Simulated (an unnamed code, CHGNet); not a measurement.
For CsGeI3 (R3m, No. 160, 5 atoms in the cell; start COD 4123710), the machine-learned potential CHGNet-r²SCAN (trained on r²SCAN data) gives:

* **lattice parameter a**: 8.426 Å
* **c axis length**: 11.875 Å

### Question
What does r²SCAN+rVV10 in the unnamed code (PAW) give for the same quantities?

### Answer

- lattice constant a: 8.323 Å (falls by 1.2 %)
- lattice parameter c: 10.544 Å (shrinks by 11 %)

Changes are worked out from the printed values.

Unless a cell is named, each level is at its own relaxed cell (CHGNet-r²SCAN 48.68, r²SCAN+rVV10 42.17 Å³/atom).

Caveats: the relaxation could not lower the start's symmetry, so the cell can be a saddle point above a distorted one (CHGNet-r²SCAN). The unnamed code's density-functional and Hartree–Fock values are scalar-relativistic unless marked +SOC, with PAW data made under PBE.

The unnamed code is a quantum-chemistry and plane-wave program.
